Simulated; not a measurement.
A structure of (AlN)9/(GaN)3 zinc blende (110) superlattice on GaN (AlN and GaN held in this type, which need not be the stable form) off equilibrium:

```
CELL_PARAMETERS angstrom
      3.21633     0.00000     0.00000
      0.00000     4.54853     0.00000
      0.00000     0.00000    18.48684
ATOMIC_POSITIONS crystal
  Al 0.00000 0.00000 0.00000
  N  0.50000 0.25000 0.00000
  Al 0.50000 0.50000 0.08211
  N  0.00000 0.75000 0.08211
  Al 0.00000 0.00000 0.16423
  N  0.50000 0.25000 0.16423
  Al 0.50000 0.50000 0.24634
  N  0.00000 0.75000 0.24634
  Al 0.00000 0.00000 0.32846
  N  0.50000 0.25000 0.32846
  Al 0.50000 0.50000 0.41057
  N  0.00000 0.75000 0.41057
  Al 0.00000 0.00000 0.49269
  N  0.50000 0.25000 0.49269
  Al 0.50000 0.50000 0.57480
  N  0.00000 0.75000 0.57480
  Al 0.00000 0.00000 0.65692
  N  0.50000 0.25000 0.65692
  Ga 0.50000 0.50000 0.74147
  N  0.00000 0.75000 0.74147
  Ga 0.00000 0.00000 0.82846
  N  0.50000 0.25000 0.82846
  Ga 0.50000 0.50000 0.91545
  N  0.00000 0.75000 0.91545
```

All values below come from PBE (plane waves to 420 eV, PAW). Scalar-relativistic, without spin–orbit coupling. Its k-point mesh 7×5×2, Fermi–Dirac width 0.01 eV.

Task: What forces act on the atoms (eV/Å, in the order given), and what is the pressure?

Result: 
```
atom     Fx      Fy      Fz
----  -----  ------  ------
Al1   0.000   0.252  -0.511
N2    0.000  -0.891   0.412
Al3   0.000   0.362  -0.117
N4    0.000  -0.366  -0.059
Al5   0.000   0.355  -0.014
N6    0.000  -0.357  -0.004
Al7   0.000   0.347  -0.002
N8    0.000  -0.348  -0.001
Al9   0.000   0.347   0.000
N10   0.000  -0.347   0.000
Al11  0.000   0.347   0.002
N12   0.000  -0.348   0.001
Al13  0.000   0.355   0.014
N14   0.000  -0.357   0.004
Al15  0.000   0.362   0.117
N16   0.000  -0.366   0.059
Al17  0.000   0.252   0.511
N18   0.000  -0.891  -0.412
Ga19  0.000   0.135   0.498
N20   0.000   0.502  -0.356
Ga21  0.000  -0.038   0.000
N22   0.000   0.057   0.000
Ga23  0.000   0.135  -0.498
N24   0.000   0.502   0.356
```

Pressure: -4.86 GPa.
